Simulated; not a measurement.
(SrZrO3)4/(KNbO3)4 cubic perovskite (001) superlattice on KNbO3 (SrZrO3 and KNbO3 held in this type, which need not be the stable form; untilted, as the cell's symmetry holds it, where a distortion can lie lower; ending in P4mm with a mean c/a of 1.06, so no longer cubic)

A (001) superlattice of 4 unit cells of SrZrO3 and 4 of KNbO3 (both in the cubic perovskite type), in-plane lattice that of KNbO3; the cell holds Sr4O24Zr4K4Nb4 (SrZrO3 and KNbO3 held in this type, which need not be the stable form; untilted, as the cell's symmetry holds it, where a distortion can lie lower; ending in P4mm with a mean c/a of 1.06, so no longer cubic).

These are PBE (plane waves to 420 eV, PAW) values and carry that method's errors. No spin–orbit coupling; the runs are not spin-polarised. Its k-point mesh 9×9×1, Fermi–Dirac width 0.05 eV.

| Property | Value |
|---|---|
| period | 34.07 Å |
| in-plane lattice vector | 4.026 Å |
| strain of bulk SrZrO3 held on this lattice, in plane and along the normal | -3.49 %, then +1.84 % |
| band offsets | not given, since the middle of a layer isn't like its bulk (the averaged potential bends, or planes rumple or pair) |

```
CELL_PARAMETERS angstrom
      4.02643     0.00000     0.00000
      0.00000     4.02643     0.00000
      0.00000     0.00000    34.06809
ATOMIC_POSITIONS crystal
  Sr 0.00000 0.00000 0.00102
  O  0.50000 0.50000 0.99020
  Zr 0.50000 0.50000 0.06242
  O  0.50000 0.00000 0.04984
  O  0.00000 0.50000 0.04984
  Sr 0.00000 0.00000 0.13493
  O  0.50000 0.50000 0.12051
  Zr 0.50000 0.50000 0.19420
  O  0.50000 0.00000 0.18227
  O  0.00000 0.50000 0.18227
  Sr 0.00000 0.00000 0.26687
  O  0.50000 0.50000 0.25231
  Zr 0.50000 0.50000 0.32611
  O  0.50000 0.00000 0.31418
  O  0.00000 0.50000 0.31418
  Sr 0.00000 0.00000 0.39836
  O  0.50000 0.50000 0.38419
  Zr 0.50000 0.50000 0.45768
  O  0.50000 0.00000 0.44539
  O  0.00000 0.50000 0.44539
  K  0.00000 0.00000 0.51914
  O  0.50000 0.50000 0.51659
  Nb 0.50000 0.50000 0.57806
  O  0.50000 0.00000 0.57609
  O  0.00000 0.50000 0.57609
  K  0.00000 0.00000 0.63648
  O  0.50000 0.50000 0.63501
  Nb 0.50000 0.50000 0.69694
  O  0.50000 0.00000 0.69481
  O  0.00000 0.50000 0.69481
  K  0.00000 0.00000 0.75497
  O  0.50000 0.50000 0.75375
  Nb 0.50000 0.50000 0.81575
  O  0.50000 0.00000 0.81361
  O  0.00000 0.50000 0.81361
  K  0.00000 0.00000 0.87372
  O  0.50000 0.50000 0.87251
  Nb 0.50000 0.50000 0.93512
  O  0.50000 0.00000 0.93387
  O  0.00000 0.50000 0.93387
```
